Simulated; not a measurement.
Base system: WS2 (space group P6_3/mmc, No. 194; a = 3.154 Å, c = 12.141 Å; layered, stacked along the Cartesian z axis).

Calculations: PBE-D3(BJ), PAW, 420 eV (no spin-orbit coupling).

Base values:

- Pressure: 0.00 GPa

Now apply this change: every lattice vector is stretched by 2.40 %, atoms relaxed at fixed cell.

Question: How does this affect the largest internal atomic displacement?

Answer: The largest internal atomic displacement amounts to 0.061 Å.

Question: Estimate the effect on the energy relative to the base.

Answer: The energy goes up by 21 meV/atom.

Question: Estimate the effect on the pressure.

Answer: The pressure (mean of the normal stresses, compression positive) goes from zero to -4.91 GPa.

The cells carry an imposed strain or load. Stability against distortions was not tested.
